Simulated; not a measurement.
A calculation on L1₀ (CuAu-type) FePd returned lattice constant a 2.753 Å, lattice parameter c 3.738 Å, formation enthalpy -0.369 eV/atom, magnetic moment 3.50 μB.

### Question
Which level of theory produced these numbers?
A. r²SCAN
B. LDA
C. PBEsol
D. PBE0

### Answer
D, PBE0

The others give: LDA 2.635 Å, 3.672 Å, 0.010 eV/atom, 2.80 μB; PBEsol 2.666 Å, 3.713 Å, -0.033 eV/atom, 2.92 μB; r²SCAN 2.707 Å, 3.739 Å, -0.124 eV/atom, 3.27 μB.

Unless a cell is named, each level is at its own relaxed cell (LDA 12.75, PBE0 14.17, PBEsol 13.19, r²SCAN 13.70 Å³/atom).

Spin-polarised runs: LDA (parallel moments), PBEsol (parallel moments), r²SCAN (parallel moments), PBE0 (parallel moments).

The program's density-functional and Hartree–Fock values are scalar-relativistic unless marked +SOC, with PAW data made under PBE.
